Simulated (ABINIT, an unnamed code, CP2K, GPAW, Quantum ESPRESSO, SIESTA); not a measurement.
# Sb2Te3 (R-3m, 5 atoms in the cell) computed with different codes at matched settings

Self-consistent single point.

```yaml
crystal:
  lattice:
    - [2.17348, 1.25486, 10.69840]
    - [-2.17348, 1.25486, 10.69840]
    - [0.00000, -2.50972, 10.69840]
  atoms:
    - { symbol: Sb, position: [0.60420, 0.60420, 0.60420] }
    - { symbol: Sb, position: [0.39580, 0.39580, 0.39580] }
    - { symbol: Te, position: [0.78254, 0.78254, 0.78254] }
    - { symbol: Te, position: [0.21746, 0.21746, 0.21746] }
    - { symbol: Te, position: [0.00000, 0.00000, 0.00000] }
```

All programs got the same cell, k-point mesh and kind of occupations (in the unnamed code's words: kpoints.mp_grid.grid = 4 4 4; scf.occupations.method = gaussian; scf.occupations.width = 0.0147 Ry); potentials, basis and cutoffs are each program's usual ones.

```csv
code,model,pressure (GPa),largest force (eV/Å),k-points,cutoff
GPAW,"PBE, GPAW PAW datasets PBE (gpaw-data 1.0.1)",-1.02,0.200,13,600 eV
Quantum ESPRESSO,"PBE, PSlibrary PAW (PBE) pseudopotentials",-0.87,0.171,13,40 Ry
SIESTA,"GGA PBE, numerical atomic orbitals DZP, PseudoDojo PBE standard norm-conserving potentials (rewritten from UPF to PSML)",-0.55,0.336,44,grid 400 Ry
unnamed code,"PBE, PAW files",-0.78,0.169,13,30.9 Ry
CP2K,"PBE, GPW, DZVP-MOLOPT-SR-GTH basis, GTH-PBE potentials (GTH_POTENTIALS)",-0.04,0.028,36,grid 400 Ry
ABINIT,"PBE, PAW (JTH v2.0 PBE PAW)",-0.83,0.159,13,40 Ry
```

Size of the force on each atom (eV/Å): Sizes of forces hide their directions.

```tsv
code	Sb1	Sb2	Te3	Te4	Te5
GPAW	0.073	0.073	0.200	0.200	0.000
Quantum ESPRESSO	0.051	0.051	0.171	0.171	0.000
SIESTA	0.181	0.181	0.336	0.336	0.000
unnamed code	0.073	0.073	0.169	0.169	0.000
CP2K	0.015	0.015	0.028	0.028	0.000
ABINIT	0.056	0.056	0.159	0.159	0.000
```

The spread over the programs that give each value: pressure within 0.98 GPa; largest force within 0.308 eV/Å.

The starting cell comes from a database of computed structures (which also holds hypothetical and non-ambient phases and stackings), without a prior relaxation at this level. Its lattice was rescaled by a random factor within 2.5 % of one. On the unnamed code's run: Spin-orbit coupling is off. A gap is left out here, as mesh or smearing make it unsure.

Problem. Why do the programs differ, and what cannot be compared?

Solution. Differences of this kind can come from the potentials, where these differ, and from what each basis and cutoff leave unconverged. The valence holds different numbers of electrons (GPAW 48, Quantum ESPRESSO 28, SIESTA 78, the unnamed code 78, CP2K 28, ABINIT 48). The zero of total energies and Fermi levels follows the potentials and each program's conventions, so they are not compared here. SIESTA and CP2K use small atom-centred bases, whose incompleteness enters pressures, forces and empty levels differently from a plane-wave cutoff. The unnamed code's pressure is given at a fixed set of plane waves, as the other plane-wave codes print theirs. The programs reduce the same mesh by symmetry to different extents, which changes the work and not the result. In the force vectors, SIESTA (by 0.506) and CP2K (by 0.142) lie more than 0.08 eV/Å from the median of the plane-wave programs.

The shared mesh is coarse (it stands for a supercell whose shortest vector is 17 Å), so the values are not converged in it.

Left out of this page: Elk and FLEUR (not drawn, or without a comparable value).

Keys are those of the unnamed code.
